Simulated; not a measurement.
A working input for a (111) slab of CoSi (cut from a parent of space group no. 198; 16 atoms in the cell) (DFT, revPBE, plane waves, PAW files made with PBE):

Input:
```yaml
# CoSi
crystal:
  lattice:
    - [6.19866800, 0.00000000, 0.00000000]
    - [3.09933400, 5.36820400, 0.00000000]
    - [0.00000000, 0.00000000, 14.82660000]
  atoms:
    - { symbol: Co, position_ang: [2.79825230, 1.93077120, 5.80179685] }
    - { symbol: Co, position_ang: [8.77067202, 4.55354147, 5.82632004] }
    - { symbol: Co, position_ang: [4.99887862, 3.46213728, 5.82667588] }
    - { symbol: Co, position_ang: [6.50982874, 5.06100316, 7.36769338] }
    - { symbol: Co, position_ang: [5.84089328, 0.13390448, 8.31142130] }
    - { symbol: Co, position_ang: [5.73895928, 2.83474991, 8.33186718] }
    - { symbol: Co, position_ang: [1.88819795, 1.69173044, 8.36312165] }
    - { symbol: Co, position_ang: [3.38593871, 3.35318958, 9.83352005] }
    - { symbol: Si, position_ang: [7.12922134, 3.07096162, 6.58401861] }
    - { symbol: Si, position_ang: [1.37521479, 0.26900607, 6.57319519] }
    - { symbol: Si, position_ang: [4.96963640, 1.30572436, 6.59332971] }
    - { symbol: Si, position_ang: [6.54259490, 5.07209387, 4.97379054] }
    - { symbol: Si, position_ang: [3.95091941, 1.17117033, 9.08605184] }
    - { symbol: Si, position_ang: [7.53297468, 3.85936290, 9.07607354] }
    - { symbol: Si, position_ang: [5.01703761, 4.90529840, 9.13248875] }
    - { symbol: Si, position_ang: [3.44092710, 3.33572144, 7.57763803] }
kpoints:
  mp_grid:
    grid: [3, 3, 1]
hamiltonian:
  xc: revpbe
  pseudopotentials:
    paw: { folder: ./paw }
    kind: paw
efield:
  axis: 3
  dipole_correction: true
scf:
  occupations:
    method: cold
    width: 0.05 eV
output:
  forces: true
  eigenvalues: true
```

The run converged in 17 iterations: free energy E − TS (on the zero of these files) -46140.8215 eV; Fermi level (on the code's own zero) 2.85 eV; largest force (vector length) 1.900 eV/Å. Each of these slips is then made, one at a time:

(1)
```diff
+  max_iter: 4
```

(2)
```diff
-# CoSi
+# Co8Si9
+    - { symbol: Si, position_ang: [6.46904150, 5.25660978, 4.95048313] }
```

Problem. What happens in each case?

Solution. 
(1) An iteration limit that is too low. The run ended unconverged after 4 iterations.
```
did not converge after 4 iterations: dr2 = 4.31e0 (threshold 1.00e-7), under the density mixer `msr1`, which `scf.mixing.algorithm: auto` chose by the deck's other keys (type `scf.mixing.algorithm: msr1` to keep it); raise `scf.max_iter`, which need not help a stalled SCF, or adjust the mixing (`scf.mixing`) or, under a smearing, its width (`scf.oc [...]
```

(2) One atom entered twice. The run converged in 20 iterations without an error; against the sound input the largest force goes from 1.900 to 5704 eV/Å.

The starting cell comes from a database of computed structures (which also holds hypothetical and non-ambient phases and stackings), without a prior relaxation at this level. The slab is cut from that crystal, and its faces are unrelaxed. Its atoms were displaced at random. Spin polarisation is off. In the base run, forces exceed 1 eV/Å. Without a gap this mesh is coarse (it stands for a supercell whose shortest in-plane vector is 19 Å).

Left out of this page: 3 runs of the series outside the window shown, repeating another row's setting, or not comparable; 1 run of the series stopped by limits of time or memory; 1 run of the series unsound by tests on forces, stress, charge or solver warnings.
